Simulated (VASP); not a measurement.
# MgO: band gap against strain

MgO (rock salt, Fm-3m, 8.906 Å³/atom and stress up to 0.23 GPa in the relaxed cell, cube axes along x, y and z) under an equal strain ε along x and y, with z held. LDA in VASP (plane waves, PAW), 600 eV, 12×12×12 Γ-centred mesh, Gaussian smearing 0.05 eV; ions are relaxed, or left where forces stay under 0.02 eV/Å, within the symmetry of each cell. Gaps are the smallest on the run's k-mesh, which can miss an edge that lies off it, without spin-orbit coupling; in all rows the valence edge lies at Γ and the conduction edge at Γ.

Here s stands for strain and Eg for gap.

```csv
strain (%),gap (eV)
-3.00,?
-1.50,5.435
-1.00,5.334
-0.50,5.235
0.00,5.138
```

**Question.** Using a straight line, estimate the missing Eg at s = -3.00 from the other rows, showing the fit.

**Answer.** Means: s -0.75000, Eg 5.2855. About the means, the sum of products is -0.24750 and the sum of squares of s is 1.2500; the slope is their ratio. Least squares gives Eg = 5.1370 - 0.19800·s. Residuals (row less fit): 0.0010, -0.0010, -0.0010, 0.0010; standard error 0.0014 (degrees of freedom: 2). Over these rows the gap moves by -19.8 ± 0.1 eV per unit strain. At the withheld row, Eg = 5.1370 - 0.19800 × (-3.0) = 5.7310 eV. The calculation gives 5.749 eV, 0.0180 eV above the prediction (2.9 % of the range of Eg in the table). The row lies outside the fitted rows, so this is an extrapolation. From the scatter of the fitted rows alone, a prediction at this place has a standard error of 0.0033 eV, so the miss is 5.5 times that.

A polynomial of degree 2 through the 6 other runs of the series gives 5.749 there, so most of the miss is curvature that the fit leaves out. Rows are the converged runs of the series near zero and its far end; series whose fitted rows scatter by over a few per cent of the range, as at a crossing or softening among them, aren't shown in this form, nor equations of state whose B0' disagrees with the runs' pressures. Most that stay on the fit to the last digits aren't either.
